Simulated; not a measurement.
Start of a relaxation of (Hf,Sn)O2 alloy cell HfSnO4 (polar orthorhombic (Pca2_1) start), prepared with a machine-learned potential:

```yaml
crystal:
  lattice:
    - [5.74060, 0.00000, -0.04512]
    - [0.00000, 9.82355, 0.00000]
    - [-0.03515, 0.00000, 5.27209]
  atoms:
    - { symbol: Hf, position: [0.56855, 0.37350, 0.29201] }
    - { symbol: Hf, position: [0.56861, 0.87343, 0.29203] }
    - { symbol: Sn, position: [0.91938, 0.37590, 0.79521] }
    - { symbol: Sn, position: [0.91938, 0.87583, 0.79529] }
    - { symbol: Sn, position: [0.41938, 0.12410, 0.79521] }
    - { symbol: Sn, position: [0.41938, 0.62417, 0.79529] }
    - { symbol: Hf, position: [0.06855, 0.12650, 0.29201] }
    - { symbol: Hf, position: [0.06861, 0.62657, 0.29203] }
    - { symbol: O, position: [0.85755, 0.48629, 0.12387] }
    - { symbol: O, position: [0.85759, 0.98634, 0.12394] }
    - { symbol: O, position: [0.64210, 0.48787, 0.62043] }
    - { symbol: O, position: [0.64203, 0.98792, 0.62044] }
    - { symbol: O, position: [0.14210, 0.01213, 0.62043] }
    - { symbol: O, position: [0.14202, 0.51208, 0.62043] }
    - { symbol: O, position: [0.35755, 0.01371, 0.12388] }
    - { symbol: O, position: [0.35759, 0.51366, 0.12394] }
    - { symbol: O, position: [0.36081, 0.23565, 0.46559] }
    - { symbol: O, position: [0.36082, 0.73564, 0.46556] }
    - { symbol: O, position: [0.15160, 0.24321, 0.97083] }
    - { symbol: O, position: [0.15158, 0.74321, 0.97080] }
    - { symbol: O, position: [0.65160, 0.25679, 0.97083] }
    - { symbol: O, position: [0.65158, 0.75679, 0.97080] }
    - { symbol: O, position: [0.86081, 0.26435, 0.46559] }
    - { symbol: O, position: [0.86082, 0.76436, 0.46556] }
```

The numbers are results of PBE (plane waves to 420 eV, PAW), not measurements. Scalar-relativistic, without spin–orbit coupling. Its k-point mesh 4×2×4, Fermi–Dirac width 0.01 eV.

Held fixed: nothing of the cell; free forces relaxed under 0.03 eV/Å.

What does it relax into, and how much energy is released?

The energy falls by 0.035 eV, and the end has space group Pc, which the start had and the run cannot lower.

```yaml
crystal:
  lattice:
    - [5.77853, 0.00000, -0.00710]
    - [0.00000, 9.80438, 0.00000]
    - [-0.00043, 0.00000, 5.27534]
  atoms:
    - { symbol: Hf, position: [0.56727, 0.37488, 0.29449] }
    - { symbol: Hf, position: [0.56727, 0.87486, 0.29445] }
    - { symbol: Sn, position: [0.92013, 0.37508, 0.79471] }
    - { symbol: Sn, position: [0.92013, 0.87507, 0.79470] }
    - { symbol: Sn, position: [0.42013, 0.12492, 0.79471] }
    - { symbol: Sn, position: [0.42013, 0.62493, 0.79470] }
    - { symbol: Hf, position: [0.06727, 0.12512, 0.29449] }
    - { symbol: Hf, position: [0.06727, 0.62514, 0.29445] }
    - { symbol: O, position: [0.85984, 0.48513, 0.12354] }
    - { symbol: O, position: [0.85983, 0.98515, 0.12352] }
    - { symbol: O, position: [0.64610, 0.49049, 0.61959] }
    - { symbol: O, position: [0.64610, 0.99049, 0.61956] }
    - { symbol: O, position: [0.14610, 0.00951, 0.61959] }
    - { symbol: O, position: [0.14610, 0.50951, 0.61956] }
    - { symbol: O, position: [0.35984, 0.01487, 0.12354] }
    - { symbol: O, position: [0.35983, 0.51485, 0.12352] }
    - { symbol: O, position: [0.35999, 0.23513, 0.46586] }
    - { symbol: O, position: [0.35998, 0.73512, 0.46582] }
    - { symbol: O, position: [0.14667, 0.24084, 0.96989] }
    - { symbol: O, position: [0.14670, 0.74084, 0.96986] }
    - { symbol: O, position: [0.64667, 0.25916, 0.96989] }
    - { symbol: O, position: [0.64670, 0.75916, 0.96986] }
    - { symbol: O, position: [0.85999, 0.26487, 0.46586] }
    - { symbol: O, position: [0.85998, 0.76488, 0.46582] }
```
